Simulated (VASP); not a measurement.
GaN: energy against strain

GaN (wurtzite, P6_3mc, 11.359 Å³/atom and stress up to 0.25 GPa in the relaxed cell, c along z) under a strain ε along a direction in the basal plane (axis x), the other axes held. PBEsol in VASP (plane waves, PAW), 600 eV, 12×12×6 Γ-centred mesh, Gaussian smearing 0.05 eV; ions are relaxed, or left where forces stay under 0.02 eV/Å, within the symmetry of each cell.

Here s stands for strain and y for E less E0.

| strain (%) | E less E0 (meV/atom) |
|---|---|
| -1.50 | 2.79 |
| -1.00 | 1.22 |
| -0.50 | 0.30 |
| 0.00 | 0.00 |
| 0.50 | 0.30 |
| 1.00 | 1.21 |
| 1.50 | 2.70 |
| 3.00 | ? |

Fit y of the 7 rows that show it with a parabola. Least squares gives y = -0.004 - 0.0207·s + 1.2214·s². Residuals (row less fit): 0.015, -0.018, -0.012, 0.004, 0.009, 0.013, -0.013; standard error 0.017 (degrees of freedom: 4). Twice the quadratic coefficient over the volume, 2 × 1.2214 meV × 10⁴ × 0.1602 / 11.359 Å³, is the elastic constant C11 = 345 ± 2 GPa (± standard error of the fit, which holds the terms cut off).

**Question.** Predict the withheld y at s = 3.00 from the fit, and compare with the calculation.

**Answer.** y = -0.004 - 0.0207 × 3.0 + 1.2214 × 3.0² = 10.927 meV/atom. The calculation gives 10.54 meV/atom, 0.387 meV/atom below the prediction (3.7 % of the range of y in the table). The row lies outside the fitted rows, so this is an extrapolation. From the scatter of the fitted rows alone, a prediction at this place has a standard error of 0.064 meV/atom, so the miss is 6.0 times that.

A polynomial of degree 3 through the 12 other runs of the series gives 10.54 there, so most of the miss is curvature that the fit leaves out. Rows are the converged runs of the series near zero and its far end; series whose fitted rows scatter by over a few per cent of the range, as at a crossing or softening among them, aren't shown in this form, nor equations of state whose B0' disagrees with the runs' pressures. Most that stay on the fit to the last digits aren't either.
